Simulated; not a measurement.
Consider GaN in the zinc blende structure (space group F-43m, No. 216; a = 4.5485 Å). Axes: x, y, z lie along the cube axes.

Calculations: PBE/PAW, no spin-orbit coupling.

Base values:

```
Property            Result
-------------  -----------
Gap character  direct at Γ
Pressure          0.00 GPa
```

Modification: tensile biaxial strain of 2.50 % in the plane normal to [111], as in epitaxy on a mismatched substrate; the out-of-plane cell vector and the atoms relax.

### Question
Estimate the effect on the gap character.

### Answer
The gap character is still direct at Γ.

### Question
What does the calculation give for the out-of-plane strain after the change?

### Answer
The out-of-plane strain comes out as -0.98 %.

### Question
Predict the new energy relative to the base.

### Answer
The energy increases by 18 meV/atom.

### Question
Predict the new hole mass.

### Answer
The hole mass amounts to 0.11 mₑ out of plane, 1.8 mₑ in plane (at Γ).

### Question
What does the calculation give for the pressure after the change?

### Answer
The pressure (mean of the normal stresses, compression positive) goes from zero to -6.16 GPa.

Masses are band curvatures over ±0.01 Å⁻¹ around the edge. Whether these cells are dynamically stable was not tested. This is not the structure that GaN has at room temperature and ambient pressure. Labels are those of the standard path for the cell's own space group.
